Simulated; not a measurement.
**Au on the 1x1 (110) surface of zinc-blende InP (cut with top plane In + P), one in a 2x1 cell, started at the site 'hollow P'**

Host crystal: zinc-blende InP, with a band gap (PBE, scalar-relativistic without spin-orbit coupling).

These are PBE (plane waves to 420 eV, PAW) values and carry that method's errors.

Set-up: 21 atoms, 8.9 Å thick at the start under the adsorbate (thin: gaps and levels are the slab's own); mesh 3x4x1; 0.01 eV smearing; dipole correction on; 8 atoms held, the rest relaxed; symmetry of the start imposed; spin-polarised, ending with about 0.5 μB a cell; orders that need a larger cell were not tried, no spin-orbit, no U, no dispersion correction. At the end it is bonded to 3 In + P. In PBE it is, or lies within 0.03 eV of, the lowest of the starts that converged.

```yaml
adsorption energy against an atom of fcc Au: 0.76 eV
change_of_the_step_from_the_bottom_to_the_top_vacuum_level_against_the_clean_slab: 0.031 eV
energy_released_by_relaxation: 1.08 eV
height of the binding atom over the mean of the host atoms within 0.3 Å of the top one: 0.384 Å
magnetic_moment_of_the_cell: 0.50 μB (a fraction set by which of the few k-points hold an unpaired electron; a denser mesh can change it)
nearest_host_atoms_of_the_binding_atom: P at 2.46 Å, In at 2.95 Å, In at 2.95 Å
largest_move_of_a_host_atom: 0.28 Å
note: in the relaxation the adsorbate left its starting site by 2.1 Å
cost: very roughly 50 core-minutes
```

A negative adsorption energy means that the adsorbate is more stable on the surface than in its reference.
